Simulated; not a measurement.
**How far PBE and r2SCAN part for Mo, strain tensor (xx, yy, zz, yz, xz, xy) = (+0.34, −0.62, +0.03, −1.55, −0.30, +0.49) %**

The reference is Mo in the bcc (W type) structure (space group Im-3m, No. 229; a = 3.161 Å; relaxed with 0.1 eV smearing). Axes: x, y, z lie along the cube axes.

(Cell as relaxed with PBE.)

Levels (PAW, earlier PAW set): PBE (420 eV, no spin-orbit coupling); r2SCAN (500 eV, no spin-orbit coupling).

Each level relaxes its own structure.

```tsv
base	PBE	r2SCAN
volume per atom	15.79 Å³	15.65 Å³
lattice parameter a	3.161 Å	3.151 Å
band gap	zero	zero
```

Perturbation: strain tensor (xx, yy, zz, yz, xz, xy) = (+0.34, −0.62, +0.03, −1.55, −0.30, +0.49) %; the atoms relax in the strained cell.

```tsv
quantity	PBE	r2SCAN
stress (xx, yy, zz, yz, xz, xy; compression positive)	(-0.3, 2.4, 0.5, 3.1, 0.5, -0.9) GPa	___
energy relative to the base (free energy F)	+6.1 meV/atom	___
shortest interatomic distance	2.704 Å	___
```

**Question.** Given the PBE results, estimate those of r2SCAN.

**Answer.** 
- stress (xx, yy, zz, yz, xz, xy; compression positive), r2SCAN: (-0.4, 2.6, 0.5, 3.2, 0.5, -1.0) GPa
- energy relative to the base (free energy F), r2SCAN: +6.4 meV/atom
- shortest interatomic distance, r2SCAN: 2.695 Å

PBE's energy relative to the base lies 0.3 meV/atom below r2SCAN's; PBE's shortest interatomic distance lies 0.009 Å above r2SCAN's (0.3 %). Neither level is exact; r2SCAN is the comparison here, not a measurement.

Stability against distortions was not tested. The final runs are not spin-polarised.
